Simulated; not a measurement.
Start of a relaxation of (Ga,In)As alloy cell Ga3InAs4 (wurtzite start), prepared with a machine-learned potential:

```
CELL_PARAMETERS angstrom
      8.27976     0.00000     0.00000
      0.00000     7.16967     0.00000
      0.00000     0.00000     6.81497
ATOMIC_POSITIONS crystal
  In 0.00000 0.32889 0.99956
  Ga 0.50000 0.33491 0.00373
  Ga 0.25504 0.83375 0.00145
  Ga 0.74496 0.83375 0.00145
  Ga 0.25504 0.16625 0.50144
  Ga 0.74496 0.16625 0.50144
  Ga 0.50000 0.66509 0.50374
  In 0.00000 0.67111 0.49956
  As 0.00000 0.31517 0.38827
  As 0.50000 0.33600 0.37423
  As 0.26367 0.84047 0.36766
  As 0.73633 0.84047 0.36766
  As 0.26367 0.15953 0.86766
  As 0.73633 0.15953 0.86766
  As 0.50000 0.66400 0.87423
  As 0.00000 0.68483 0.88827
```

Computed with PBE (plane waves to 420 eV, PAW). Spin–orbit coupling is left out. Its k-point mesh 3×4×4, Fermi–Dirac width 0.01 eV.

Held fixed: nothing of the cell; free forces relaxed under 0.03 eV/Å.

What does it relax into, and how much energy is released?

The energy falls by 0.026 eV, and the end has space group Pmc2_1, which the start had and the run cannot lower.

```
CELL_PARAMETERS angstrom
      8.26692     0.00000     0.00000
      0.00000     7.14455     0.00000
      0.00000     0.00000     6.79512
ATOMIC_POSITIONS crystal
  In 0.00000 0.32915 0.00193
  Ga 0.50000 0.33422 0.99968
  Ga 0.25876 0.83588 0.00076
  Ga 0.74124 0.83588 0.00076
  Ga 0.25876 0.16412 0.50076
  Ga 0.74124 0.16412 0.50076
  Ga 0.50000 0.66578 0.49968
  In 0.00000 0.67085 0.50193
  As 0.00000 0.31317 0.39298
  As 0.50000 0.33832 0.37042
  As 0.26381 0.83951 0.36874
  As 0.73619 0.83951 0.36874
  As 0.26381 0.16049 0.86874
  As 0.73619 0.16049 0.86874
  As 0.50000 0.66168 0.87042
  As 0.00000 0.68683 0.89298
```
